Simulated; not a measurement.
Abridged output:

```
Relaxation: its limit of steps is 45 (relax.max_steps)
Pseudopotential: N, paw, valence charge 5
Pseudopotential: Zr, paw, valence charge 12
Crystal: 9 atoms, lattice volume = 96.481 Å³
Basis set: ecut = 500 eV, 2469 PW (Γ), exchange–correlation on 144×144×144 points (64 copies of the dense FFT grid, shifted against one another)
Bands: 46, of which v1, the nominal top of the filled ones, is band 37 counted from 1 (36 counted from 0)
Symmetry: 24 space group operations
k-points: 20 of 343 (time reversal used)
Functional: x = r2scan, c = r2scan; τ floored in thin density (d = 2e-4 eV/Å³)
SCF iter   1: F=—  HF=-18713.577580 eV  |F-HF|=—  |Δ(HF+E_count)|=         —  Δρ=8.23e-2  dr2=8.04e0  dr2_τ=1.59e0  ethr=3.10e-3  ⟨swp⟩=5.8  Hψ=3359  notcnv=0  defer=4
SCF iter   2: F=—  HF=-18713.242152 eV  |F-HF|=—  |Δ(HF+E_count)|=   3.35e-1  Δρ=3.48e-2  dr2=7.33e-1  dr2_τ=2.95e-1  ethr=3.10e-3  ⟨swp⟩=3.0  Hψ=1719  notcnv=0  defer=42
SCF 1 converged in 11 iterations: F = -18713.555369 eV  dr2 = 1.09e-10
relax step   1: F+E_penalty+E_count = -18713.55536940 eV  Δ(F+E_penalty+E_count) = +0.000e0 eV  max|allowed force component| = 3.032e0 eV/Å  Δτ_max = 0.0000 Å  (11 SCF iters, accepted)
Crystal: 9 atoms, lattice volume = 96.481 Å³
SCF iter   1: F=—  HF=-18715.993723 eV  |F-HF|=—  |Δ(HF+E_count)|=         —  Δρ=3.19e-2  dr2=1.18e0  dr2_τ=2.84e0  ethr=1.61e-3  ⟨swp⟩=1.0  Hψ=3952  notcnv=0  defer=22
SCF iter   2: F=—  HF=-18716.088486 eV  |F-HF|=—  |Δ(HF+E_count)|=   9.48e-2  Δρ=1.19e-2  dr2=9.43e-2  dr2_τ=3.38e-2  ethr=1.61e-3  ⟨swp⟩=2.4  Hψ=1436  notcnv=0  defer=22
SCF 2 converged in 10 iterations: F = -18716.103741 eV  dr2 = 2.44e-10
relax step   2: F+E_penalty+E_count = -18716.10374138 eV  Δ(F+E_penalty+E_count) = -2.548e0 eV  max|allowed force component| = 7.808e-1 eV/Å  Δτ_max = 0.1950 Å  (10 SCF iters, accepted)
Crystal: 9 atoms, lattice volume = 96.481 Å³
SCF iter   1: F=—  HF=-18716.103848 eV  |F-HF|=—  |Δ(HF+E_count)|=         —  Δρ=1.12e-2  dr2=1.56e-1  dr2_τ=8.24e-1  ethr=3.07e-3  ⟨swp⟩=4.0  Hψ=2052  notcnv=0  defer=43
SCF iter   2: F=—  HF=-18716.350901 eV  |F-HF|=—  |Δ(HF+E_count)|=   2.47e-1  Δρ=6.30e-3  dr2=5.06e-2  dr2_τ=1.39e-3  ethr=2.13e-4  ⟨swp⟩=2.1  Hψ=1886  notcnv=0  defer=41
SCF 3 converged in 10 iterations: F = -18716.342433 eV  dr2 = 3.91e-10
relax step   3: F+E_penalty+E_count = -18716.34243274 eV  Δ(F+E_penalty+E_count) = -2.387e-1 eV  max|allowed force component| = 2.000e-1 eV/Å  Δτ_max = 0.0761 Å  (10 SCF iters, accepted)
Crystal: 9 atoms, lattice volume = 96.481 Å³
[...]
  atom   1  N      0.01169114    -0.01169114    -0.01169114
  atom   2  N     -0.01169114     0.01169114    -0.01169114
  atom   3  N     -0.01169114    -0.01169114     0.01169114
  atom   4  N      0.01169114     0.01169114     0.01169114
  atom   5  Zr     0.01195285    -0.01195285    -0.01195285
  atom   6  Zr    -0.01195285     0.01195285    -0.01195285
  atom   7  Zr    -0.01195285    -0.01195285     0.01195285
  atom   8  Zr     0.01195285     0.01195285     0.01195285
  atom   9  N     -0.00000000    -0.00000000     0.00000000
--- Stress (GPa, compression-positive) ---
       33.605625       0.000000      -0.000000
        0.000000      33.605625       0.000000
       -0.000000       0.000000      33.605625
  P = ⅓ Tr σ = 33.6056 GPa (336.056 kbar)
--- Relaxed structure (4 steps of the walk, 4 accepted, 0 SCFs on fresh bases) ---
  atoms:
    - { symbol: N, position: [-0.03211124163784053, -0.03211124163784054, -0.03211124163784054] }
    - { symbol: N, position: [0.5321112416378406, -0.03211124163784053, 0.5321112416378405] }
    - { symbol: N, position: [0.5321112416378406, 0.5321112416378405, -0.032111241637840536] }
    - { symbol: N, position: [-0.03211124163784054, 0.5321112416378405, 0.5321112416378406] }
    - { symbol: Zr, position: [0.5021568156338116, 0.5021568156338116, 0.5021568156338116] }
    - { symbol: Zr, position: [-0.002156815633811673, 0.5021568156338116, -0.0021568156338116727] }
    - { symbol: Zr, position: [-0.0021568156338116727, -0.00215681563381167, 0.5021568156338116] }
    - { symbol: Zr, position: [0.5021568156338116, -0.002156815633811672, -0.002156815633811672] }
    - { symbol: N, position: [0.25, 0.25, 0.25] }
```

### Question
What was computed, and what are the main results?

### Answer
Zr4N5, 9 atoms in the cell, with r2SCAN/PAW, scalar-relativistic without spin-orbit coupling, earlier PAW set. The last SCF converged to F = -18716.355301 eV, or -2079.5950 eV per atom, at a pressure of 33.61 GPa. The total energy compares only with runs of the same code, potentials and settings.

The cell is small, so the values are those of an ordered compound at a high defect concentration; dilute-limit values will differ. The defect started on the symmetric site and kept its symmetry, so it may sit on a saddle. All final runs are without spin polarisation. The cell was made from ZrN in the rock salt structure (space group Fm-3m, No. 225) by this change: N interstitial (started 1.99 Å from the nearest host atom). The defect cell is not spin-polarised.

Keys are those of the program.
